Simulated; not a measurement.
Start from SiO₂ in the rutile structure (space group P4_2/mnm, No. 136; a = 4.2359 Å, c = 2.6899 Å).

(Cell as relaxed with PBE.)

Levels (PAW, earlier PAW set): PBE (420 eV, no spin-orbit coupling); r2SCAN (500 eV, no spin-orbit coupling).

Each level relaxes its own structure.

```csv
base,PBE,r2SCAN
volume per atom,8.04 Å³,7.79 Å³
lattice parameter a,4.236 Å,4.185 Å
band gap,5.05 eV,6.53 eV
```

Perturbation: a hydrostatic pressure of 100 GPa.

| quantity | PBE | r2SCAN |
|---|---|---|
| valence-band top at Γ (three highest levels, from the VBM) | 0.00, -1.04, -1.04 eV | … |
| band gap | 7.03 eV | … |
| c/a ratio | 0.653 | … |
| lattice parameter a | 3.897 Å | … |
| electron mass | 0.25 mₑ along c, 0.79 mₑ across (at Γ) | … |

Problem. Given the PBE results, estimate those of r2SCAN.

Solution. 
- valence-band top at Γ (three highest levels, from the VBM), r2SCAN: 0.00, -1.06, -1.06 eV
- band gap, r2SCAN: 8.06 eV
- c/a ratio, r2SCAN: 0.652
- lattice parameter a, r2SCAN: 3.880 Å
- electron mass, r2SCAN: 0.25 mₑ along c, 0.78 mₑ across (at Γ)

PBE's band gap lies 1.03 eV below r2SCAN's; PBE's lattice parameter a lies 0.017 Å above r2SCAN's (0.4 %). Neither level is exact; r2SCAN is the comparison here, not a measurement.

Load acts through the strain it causes; cell and atoms are relaxed under it. Masses are band curvatures over ±0.01 Å⁻¹ around the edge. Stability against distortions was not tested. No other phases were tried under pressure.
